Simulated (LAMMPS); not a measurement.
Consider a melt made from Si (diamond structure) with 10 % of Si sites Ge, 1728 atoms, at 1880 K and 0 GPa, brought to that temperature within a few picoseconds in molecular dynamics.

Level of theory: classical MD, pair style tersoff, file SiCGe.tersoff (SiCGe.tersoff-Si(D)-Ge) (LAMMPS).

- state found = slow or partial motion within 60 ps, no clear phase
- density = 2.576 ± 0.006 g/cm³
- volume per atom = 20.96 ± 0.05 Å³
- enthalpy per atom = -3.753 ± 0.005 eV
- first peak of g(r), Ge-Si = 2.44 Å, height 3.1
- coordination number of Ge by Si = 3.76 (counted to 2.94 Å)
- coordination number of Si by Ge = 0.42 (counted to 2.94 Å)
- first peak of g(r), Si-Si = 2.39 Å, height 3.3
- coordination number of Si by Si = 3.74 (counted to 2.90 Å)
- first peak of g(r), Ge-Ge = 2.51 Å, height 3.0
- coordination number of Ge by Ge = 0.43 (counted to 3.02 Å)
- most common Si-Si-Si angle = in the 3° bin centred on 106.5° (mean of all 108°)
- most common Ge-Si-Si angle = in the 3° bin centred on 109.5° (mean of all 108°)
- most common Si-Ge-Si angle = in the 3° bin centred on 112.5° (mean of all 108°)
- mean frequency of the velocity spectrum = 10.0 THz
- cost = about 6 core-minutes (a rough figure)

Potential: file SiCGe.tersoff of the LAMMPS distribution; its header cites Tersoff, Phys Rev B, 39, 5566 (1989).

Caution: enthalpy drifts during the constant-pressure average: a transition or slow ageing; fluctuation values are void.

States go by the mean squared displacement: a species diffuses where it passes 1.5 Å², still rises and gives D over 1e-6 cm²/s; a crystal has left its structure where atoms lie 0.35 Å off their sites on average or a cubic box changes its shape by 3 %.

Uncertainties are statistical and leave out the potential's own error.
